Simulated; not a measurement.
Surface energy of the (331) surface of silicon in its 1x1 cell, relaxed from an ideal cut (the real face may reconstruct), outermost plane spacing 0.31 Å in the ideal cut, worked from total energies, which count from the potentials' own zero.

These are r2SCAN, at the PBE geometry (plane waves to 500 eV, PAW) values and carry that method's errors.

Slab: 20 atoms, 11.6 Å thick at the start; k 7x3x1, smearing 0.025 eV, dipole-corrected; single point; on the structure that PBE left under its start's symmetry; no spin (no spin-polarised run to compare, though such a face may carry moments), no spin-orbit, no U. The slab shows no gap on its mesh.

```
quantity                                              value
-------------------------------------------  --------------
slab, Si20                                   -12774.1228 eV
bulk cell, Si2, on the slab's in-plane mesh   -1278.1293 eV
area of one face                                  32.606 Å²
```

### Question
What surface energy follows, as the mean over the slab's two faces?

### Answer
the slab holds N = 10 bulk cells, so E(slab) − N·E(bulk) = 7.170 eV. Divided by 2A = 65.21 Å² this is 110.0 meV/Å², and with 1 eV/Å² = 16.02 J/m², γ = 1.76 J/m².
